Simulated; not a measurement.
Start from Sn (space group I4_1/amd, No. 141; a = 5.886 Å, c = 3.184 Å).

The other end (x = 1) is Cd (space group I4_1/amd, No. 141; a hypothetical phase, not in the database extracts checked): 24.55 Å³/atom, gap zero; this end may not be an ambient phase.

Computed with r2SCAN, PAW, 500 eV (no spin-orbit coupling).

For the base:

The volume per atom is 27.58 Å³ and the space group comes out as I4_1/amd (No. 141).

Now apply this change: a fraction x = 0.625 of the Sn sites is given to Cd, ordered in a cell of 8 atoms (starting symmetry Cm) and fully relaxed.

Tabulated Pauling electronegativity and covalent radius: Sn 1.96, 1.39 Å; Cd 1.69, 1.44 Å.

Starting cell:

```
CELL_PARAMETERS angstrom
     -5.74856     0.00000     0.00000
      2.87428    -2.87428     4.66391
      0.00000     5.74856     3.10927
ATOMIC_POSITIONS crystal
  Sn 0.93750 0.87500 0.43750
  Cd 0.43750 0.87500 0.93750
  Cd 0.18750 0.37500 0.68750
  Sn 0.68750 0.37500 0.18750
  Cd 0.00000 0.00000 0.00000
  Cd 0.50000 0.00000 0.50000
  Sn 0.25000 0.50000 0.25000
  Cd 0.75000 0.50000 0.75000
```

Task: Estimate the effect on the mixing energy, volume per atom and space group.

Result: The mixing energy is -0.03 eV/atom (to 0.01 eV only: unlike meshes or grids) (against an end that may be hypothetical); the volume per atom shrinks by 2.27 Å³ (27.58 Å³ → 25.31 Å³); the space group goes from I4_1/amd (No. 141) to Cmmm (No. 65).

These are small ordered cells, not random alloys; other orderings at the same x differ. No phonon test of stability was made.
